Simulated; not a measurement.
**Stackings of Hf-slab on MoSSe**

Shifts are of the upper layer in fractions of its own cell; each row is held in its registry by symmetry or ends near it. The vacuum step is the top level less the bottom one. Sheets (MoSSe trigonal-prismatic (1H); the planes next to the gap being Se below and Hf above; layers strained to one cell).

Methods: PBE+D3(BJ) (plane waves to 420 eV, PAW); PBE (plane waves to 420 eV, PAW); r2SCAN (plane waves to 500 eV, PAW). Geometries and values that name no level are of the first. Spin–orbit coupling is left out; the runs are not spin-polarised. A dipole correction is on.

```json
[
 {"registry and contact": "antiparallel, shifted by (1/3,2/3), started at 2.9 Å; facing atoms over hollows or bridges", "space group": "P3m1", "spacing (Å)": "2.26", "energy over the lowest (meV/Å²)": "35.1", "vacuum step (eV)": "-0.82"},
 {"registry and contact": "antiparallel, shifted by (2/3,1/3), started at 2.9 Å; facing atoms over hollows or bridges", "space group": "P3m1", "spacing (Å)": "1.99", "energy over the lowest (meV/Å²)": "8.1", "vacuum step (eV)": "-0.56"},
 {"registry and contact": "parallel, no shift, started at 2.9 Å; facing atoms over hollows or bridges", "space group": "P3m1", "spacing (Å)": "2.05", "energy over the lowest (meV/Å²)": "0.0", "vacuum step (eV)": "-0.52"},
 {"registry and contact": "parallel, shifted by (1/3,2/3), started at 2.9 Å; facing Hf atop Se", "space group": "P3m1", "spacing (Å)": "2.74", "energy over the lowest (meV/Å²)": "39.1", "vacuum step (eV)": "-0.84"},
 {"registry and contact": "parallel, shifted by (2/3,1/3), started at 2.9 Å; facing atoms over hollows or bridges", "space group": "P3m1", "spacing (Å)": "2.20", "energy over the lowest (meV/Å²)": "38.1", "vacuum step (eV)": "-0.84"}
]
```
